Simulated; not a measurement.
Start of a relaxation of Bi2Se3 monolayer:

```yaml
crystal:
  lattice:
    - [4.16000, 0.00000, 0.00000]
    - [-2.08000, 3.60267, 0.00000]
    - [0.00000, 0.00000, 25.40000]
  atoms:
    - { symbol: Se, position: [0.33333, 0.66667, 0.35433] }
    - { symbol: Bi, position: [0.66667, 0.33333, 0.42126] }
    - { symbol: Se, position: [0.00000, 0.00000, 0.50000] }
    - { symbol: Bi, position: [0.33333, 0.66667, 0.57874] }
    - { symbol: Se, position: [0.66667, 0.33333, 0.64567] }
```

The numbers are results of PBE+D3(BJ) (plane waves to 420 eV, PAW), not measurements. Spin–orbit coupling is left out. Its k-point mesh 9×9×1, Fermi–Dirac width 0.01 eV.

Held fixed: cell quantities c, alpha, beta; free forces relaxed under 0.01 eV/Å.

Problem. What does it relax into, and how much energy is released?

Solution. The energy falls by 0.161 eV, and the end has space group P-3m1, which the start had and the run cannot lower.

```yaml
crystal:
  lattice:
    - [4.12556, 0.00000, 0.00000]
    - [-2.06278, 3.57284, 0.00000]
    - [0.00000, 0.00000, 25.40000]
  atoms:
    - { symbol: Se, position: [0.33333, 0.66667, 0.36153] }
    - { symbol: Bi, position: [0.66667, 0.33333, 0.42372] }
    - { symbol: Se, position: [0.00000, 0.00000, 0.50000] }
    - { symbol: Bi, position: [0.33333, 0.66667, 0.57628] }
    - { symbol: Se, position: [0.66667, 0.33333, 0.63847] }
```
